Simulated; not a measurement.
Consider NaI in the rock salt structure (space group Fm-3m, No. 225; a = 6.5281 Å). Axes: x, y, z lie along the cube axes.

Calculations: PBE (PAW, no spin-orbit coupling).

Now apply this change: the cell is compressed by 1.50 % along z with no lateral relaxation; the atoms relax in the strained cell.

Problem. Predict the stress tensor and what it implies for the stiffness.

Solution. Stress of the strained cell less that of the base (GPa, compression positive):
```
   0.12    0.00    0.00
   0.00    0.12    0.00
   0.00    0.00    0.49
```

Then −Δσ_ii/ε with ε = -0.0150 gives secant stiffness values (nonlinear terms included at this strain): C33 ≈ 33 GPa.

Stability against distortions was not tested.
